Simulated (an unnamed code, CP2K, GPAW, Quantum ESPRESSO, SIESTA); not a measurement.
Code comparison for FeAl (P1, 2 atoms in the cell)

Self-consistent single point, at a second geometry (lattice scaled by 0.98). First geometry:

```
CELL_PARAMETERS angstrom
      2.91000     0.00000     0.00000
      0.00000     2.91000     0.00000
      0.00000     0.00000     2.91000
ATOMIC_POSITIONS crystal
  Al 0.49229 0.50068 0.50528
  Fe 0.00771 0.99932 0.99472
```

Shared settings, as the unnamed code writes them: kpoints.mp_grid.grid = 10 10 10; scf.occupations.method = gaussian; scf.occupations.width = 0.136 eV. Potentials and cutoffs stand in the table.

```json
[
 {"code": "CP2K", "model": "PBE, GPW, DZVP-MOLOPT-SR-GTH basis, GTH-PBE potentials (GTH_POTENTIALS)", "ΔF from the first geometry (meV/atom)": "-11.1", "pressure (GPa)": "2.99", "largest force (eV/Å)": "0.467", "cutoff": "grid 600 Ry"},
 {"code": "unnamed code", "model": "PBE, default PAW files", "ΔF from the first geometry (meV/atom)": "-8.2", "pressure (GPa)": "3.60", "largest force (eV/Å)": "0.463", "cutoff": "default"},
 {"code": "SIESTA", "model": "GGA PBE, numerical atomic orbitals TZP, PseudoDojo PBE standard norm-conserving potentials (rewritten from UPF to PSML)", "ΔF from the first geometry (meV/atom)": "-14.7", "pressure (GPa)": "2.09", "largest force (eV/Å)": "0.460", "cutoff": "grid 300 Ry"},
 {"code": "GPAW", "model": "PBE, GPAW PAW datasets PBE (gpaw-data 1.0.1)", "ΔF from the first geometry (meV/atom)": "-1.1", "pressure (GPa)": "5.24", "largest force (eV/Å)": "0.481", "cutoff": "850 eV"},
 {"code": "Quantum ESPRESSO", "model": "PBE, PSlibrary ultrasoft (PBE) pseudopotentials", "ΔF from the first geometry (meV/atom)": "-7.7", "pressure (GPa)": "3.69", "largest force (eV/Å)": "0.470", "cutoff": "55 Ry"}
]
```

Size of the force on each atom (eV/Å): Sizes of forces hide their directions. With two atoms in the cell, the forces should be equal and opposite; the unequal sizes in CP2K are a numerical error, as large as the spread between the programs.

```json
[
 {"code": "CP2K", "Al1": "0.467", "Fe2": "0.442"},
 {"code": "unnamed code", "Al1": "0.463", "Fe2": "0.463"},
 {"code": "SIESTA", "Al1": "0.456", "Fe2": "0.460"},
 {"code": "GPAW", "Al1": "0.480", "Fe2": "0.481"},
 {"code": "Quantum ESPRESSO", "Al1": "0.470", "Fe2": "0.470"}
]
```

Spin polarisation is off in these runs, so they describe non-magnetic FeAl; PBE's ground state for the ordered compound is ferromagnetic.

The spread over the programs that give each value: ΔF from the first geometry within 13.6 meV/atom; pressure within 3.15 GPa; largest force within 0.021 eV/Å.

CP2K and SIESTA use small atom-centred bases, whose incompleteness enters pressures, forces and empty levels differently from a plane-wave cutoff. The unnamed code's pressure is given at a fixed set of plane waves, as the other plane-wave codes print theirs; with its correction for the finite basis it is 3.68 GPa. In the pressure, SIESTA (by 1.60) and GPAW (by 1.55) lie more than 1 GPa from the median of the plane-wave programs.

The starting cell has typed, rounded lattice constants, without a prior relaxation at this level. Its atoms were displaced at random from the sites of space group no. 221. For this run, on top of that: lattice scaled by 0.98.

Left out of this page: Elk (not drawn, or without a comparable value).

Keys are those of the unnamed code.
